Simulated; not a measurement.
**AlN: energy against volume**

AlN (zinc blende, F-43m, 10.430 Å³/atom at rest, cube axes along x, y and z) under an equal strain ε along all three axes. r2SCAN in a plane-wave DFT program (PAW, default set), 500 eV, 13×13×13 Γ-centred mesh, Fermi-Dirac smearing 0.05 eV; ions are relaxed within the symmetry of each cell.

Here V stands for volume and E for E less E0.

| volume (Å³/atom) | E less E0 (meV/atom) | pressure (GPa) |
|---|---|---|
| 10.430 | 0.00 | 0.01 |
| 10.587 | 1.51 | -3.05 |
| 10.746 | 5.98 | -5.92 |
| 10.906 | 13.28 | -8.62 |
| 11.068 | 23.28 | -11.14 |
| 11.232 | 35.88 | -13.50 |
| 11.397 | ? | ? |

Using the third-order Birch-Murnaghan form, a cubic in V^(-2/3), estimate the missing E at V = 11.397 from the other rows, showing the fit.

With u = V^(-2/3) - 0.204, the rows have u = 0.005481, 0.003404, 0.001353, -0.000660, -0.002649, -0.004614. Least squares gives E = 10.573 - 3865.5·u + 352092·u² + 232557·u³. Residuals (row less fit): -0.002, 0.006, -0.008, 0.002, 0.001, -0.001; standard error 0.008 (degrees of freedom: 2). Its minimum lies at u = 0.005460, so V0 = (0.209460)^(-3/2) = 10.43. There d²E/du² = 711800 and d³E/du³ = 1395000, so B0 = (4/9) × 10.43^(-7/3) × 711800 × 0.160218 = 213 GPa (the last factor turns the table's units into GPa). At the withheld row, u = -0.006543, so E = 10.573 - 3865.5 × (-0.006543) + 352092 × (-0.006543)² + 232557 × (-0.006543)³ = 50.873 meV/atom. The calculation gives 50.95 meV/atom, 0.077 meV/atom above the prediction (0.2 % of the range of E in the table). The row lies outside the fitted rows, so this is an extrapolation. From the scatter of the fitted rows alone, a prediction at this place has a standard error of 0.027 meV/atom, so the miss is 2.9 times that. The fit uses the volumes as rounded in the table, and that rounding, magnified by the extrapolation, is enough to cause a miss of this size; it is no sign that the Birch-Murnaghan form fails here.

AlN is here a metastable form; wurtzite is the usual one. Rows are the converged runs of the series near zero and its far end; series whose fitted rows scatter by over a few per cent of the range, as at a crossing or softening among them, aren't shown in this form.
